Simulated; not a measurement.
La on a Zn site (surface) in a 2x2 cell of the 1x1 (10-10) surface of wurtzite ZnO (cut with top plane O + Zn)

Host crystal: wurtzite ZnO, with a band gap (PBE, scalar-relativistic without spin-orbit coupling).

Method: PBE (plane waves to 420 eV, PAW).

Slab: 64 atoms, 9.4 Å thick at the start (thin: gaps and levels are the slab's own); k 3x2x1, smearing 0.01 eV, dipole-corrected; 12 atoms held, the rest relaxed; held to the start's symmetry, so lower structures may exist; spin-polarised, no spin-orbit, no U. The slab shows no gap over 0.04 eV on its mesh. The starting moment vanished.

```yaml
formation energy against fcc La, hcp Zn: -3.60 eV
change_of_the_step_from_the_bottom_to_the_top_vacuum_level_against_the_clean_slab: -1.93 eV
energy_released_by_relaxation: 4.32 eV
largest_move_of_a_host_atom: 0.95 Å
caution: the host itself rearranges in this cell, so the energy holds part of a reconstruction
```
